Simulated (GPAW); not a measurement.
# A short convergence ladder for Cu (Fm-3m, 1 atom in the cell)

```
CELL_PARAMETERS angstrom
      0.00000     1.81042     1.81042
      1.81042     0.00000     1.81042
      1.81042     1.81042     0.00000
ATOMIC_POSITIONS crystal
  Cu 0.00000 0.00000 0.00000
```

Base method: PBE, GPAW PAW datasets PBE (gpaw-data 1.0.1) (plane waves; GPAW 25.7.0).

Base settings: mode = pw; ecut = 850 eV; xc = PBE; kpts = 12 12 12; mesh shift (steps) = 0 0 0; occupations.name = methfessel-paxton; occupations.width = 0.1 eV; occupations.order = 0; nbands = -5; convergence.density = 1e-05 e/electron.

Core times come from one kind of shared machine, to one figure; runs under 30 s give none.

**The size of a vacancy's supercell**

On Cu (Fm-3m, 2 atoms in the cell), and larger cells.

Steps: 2 x 1 x 1 supercell, one Cu atom taken out, nothing relaxed; 2 x 2 x 1 supercell, one Cu atom taken out, nothing relaxed; and so on, with the mesh thinned in proportion.

Only quantities that move along the ladder and can be compared are tabulated.

```tsv
atoms	unrelaxed vacancy energy (eV)	core time / last (rough)
2	0.753	1.0
4	0.852	2
8	0.903	1
```

Smallest size that holds the unrelaxed vacancy energy within 0.1 eV: not settled: the last two steps still differ by 0.050 eV, over half the tolerance, so the ladder does not show it.

On the base run: the starting cell has typed, rounded lattice constants, without a prior relaxation at this level. Its lattice was rescaled by up to half a per cent. Spin polarisation is off.
